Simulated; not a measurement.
**Thickness series in GaN**

The reference is GaN in the zinc blende structure (space group F-43m, No. 216; a = 4.498 Å). Axes: x, y, z lie along the cube axes.

Free-standing slabs (2 atom(s) a layer) normal to [110] with 15 Å of vacuum; in-plane cell held at bulk, atoms relaxed.

The values are results of PBEsol, PAW, 420 eV (spin-orbit coupling left out), earlier PAW set, not measurements.

Notes on the quantities. excess energy per area of both faces: slab less bulk energy over the cell's area: twice a surface energy.

```tsv
change	gap character	smallest direct gap	excess energy per area of both faces
base	–	1.70 eV	–
1 layer	indirect, U → Γ	1.97 eV	–
2 layers	indirect, k = (0.100, 0.429, 0) in the run's primitive reciprocal basis → Γ	…	3.05 J/m²
3 layers	indirect, Z → Γ	1.74 eV	4.03 J/m²
4 layers	indirect, Γ–Z (60 % along) → Γ	…	3.83 J/m²
5 layers	indirect, Γ–Z (40 % along) → Γ	1.66 eV	3.90 J/m²
6 layers	indirect, Γ–Z (40 % along) → Γ	1.66 eV	3.88 J/m²
7 layers	indirect, k = (0, 0.143, 0) in the run's primitive reciprocal basis → Γ	…	3.89 J/m²
```

Question: Estimate the withheld entries. The thinnest slabs relax strongly, so the gap need not change smoothly with thickness.

Answer: 
- 2 layers, smallest direct gap: 2.52 eV
- 4 layers, smallest direct gap: 1.79 eV
- 7 layers, smallest direct gap: 1.59 eV

Slab and bulk use different k-meshes, which limits the precision of the excess energy. Stability against distortions was not tested. This is not the structure that GaN has at room temperature and ambient pressure. k-point labels follow each cell's own Brillouin zone; in the slabs, Γ–Z lies in the plane, along the 4.498 Å edge.
